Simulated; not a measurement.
For GaSe (P-6m2, No. 187), PBE-D3(BJ) (plane waves, PAW) gives:

```
Property                    Value
-------------------  ------------
lattice parameter a       3.772 Å
c axis length            15.864 Å
cohesive energy      3.49 eV/atom
```

Q: What does r²SCAN+rVV10 (plane waves, PAW) give for the same quantities?

A: 
- lattice constant a: 3.755 Å (shrinks by 0.5 %)
- lattice parameter c: 16.064 Å (rises by 1.3 %)
- cohesive energy: 3.54 eV/atom (grows by 0.05 eV/atom)

Changes are worked out from the printed values.

Unless a cell is named, each level is at its own relaxed cell (PBE-D3(BJ) 24.44, r²SCAN+rVV10 24.53 Å³/atom).

The program's density-functional and Hartree–Fock values are scalar-relativistic unless marked +SOC, with PAW data made under PBE.
